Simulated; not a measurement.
What Ce → Mn does to Ce

Take Ce in the fcc (Cu type) structure (space group Fm-3m, No. 225; a = 4.664 Å) as the base.

Perturbation: every Ce is replaced by Mn, then cell and atoms are relaxed.

Computed with an electronic-structure code, r2SCAN, PAW, cutoff 500 eV, scalar-relativistic without spin-orbit coupling. k-mesh 20×20×20 (Γ-centred); smearing 0.05 eV (Fermi–Dirac), for the changed cell.

```yaml
volume_per_atom: 15.45 Å³ (base 25.36 Å³)
density: 5.91 g/cm³ (base 9.17 g/cm³)
lattice_parameter_a: 3.953 Å (base 4.664 Å)
space_group: Fm-3m (No. 225) (base Fm-3m (No. 225))
shortest_interatomic_distance: 2.795 Å (base 3.298 Å)
band_gap: zero (base zero)
magnetic_state: ferromagnetic (base non-magnetic)
```

Other magnetic orders, which the real material may have, were not ruled out. Open 4f shells without U are poorly described, and the f state was not checked. Stability against distortions was not tested. Seeded moments were not kept for the base. Spin-polarised in the final run: Mn; the other runs are not. Real Mn is antiferromagnetic at low temperature and ambient pressure, an order that this cell doesn't hold. This is not the structure that Mn has at room temperature and ambient pressure.
